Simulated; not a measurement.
Consider MgO in the rock salt structure (space group Fm-3m, No. 225).

```
CELL_PARAMETERS angstrom
      0.00000     2.12687     2.12687
      2.12687     0.00000     2.12687
      2.12687     2.12687     0.00000
ATOMIC_POSITIONS crystal
  Mg 0.00000 0.00000 0.00000
  O  0.50000 0.50000 0.50000
```

Cartesian axes are those of the cell as printed.

Computed with PBE (PAW, spin-orbit coupling left out).

It is then changed as follows: a pure shear with ε_xy = ε_yx = 0.0171, atoms relaxed at fixed cell.

**Question.** Predict the stress tensor and what it implies for the stiffness.

**Answer.** Stress of the strained cell less that of the base (GPa, compression positive):
```
   0.13   -4.84    0.00
  -4.84    0.13    0.00
   0.00    0.00   -0.11
```

Then −Δσ/γ with γ = 2ε = 0.0342 gives secant stiffness values (nonlinear terms included at this strain): C66 ≈ 142 GPa.

As a check, the harmonic strain energy −½ V₀ Δσ:ε is 5.0 meV/atom; the computed energy rise is 5.0 meV/atom.

Stability against distortions was not tested.
